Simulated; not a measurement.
The reference is Cd in the hcp (Mg type) structure (space group P6_3/mmc, No. 194; a = 3.029 Å, c = 5.759 Å; relaxed with 0.1 eV smearing). Axes: x lies along a and z along c of the hexagonal cell.

All numbers come from PBE (PAW; 420 eV plane waves; no spin-orbit coupling).

One thing is altered: the cell is scaled by 1.0100 in all directions; the atoms relax in the strained cell.

Problem. Predict the stress tensor and what it implies for the stiffness.

Solution. Stress of the strained cell less that of the base (GPa, compression positive):
```
   -1.3     0.0     0.0
    0.0    -1.3     0.0
    0.0     0.0    -0.9
```

Then B = −ΔP/(ΔV/V₀) with ΔV/V₀ = 0.0303 gives secant stiffness values (nonlinear terms included at this strain): B (at held cell shape, above the free-shape value) ≈ 39 GPa.

Whether these cells are dynamically stable was not tested.
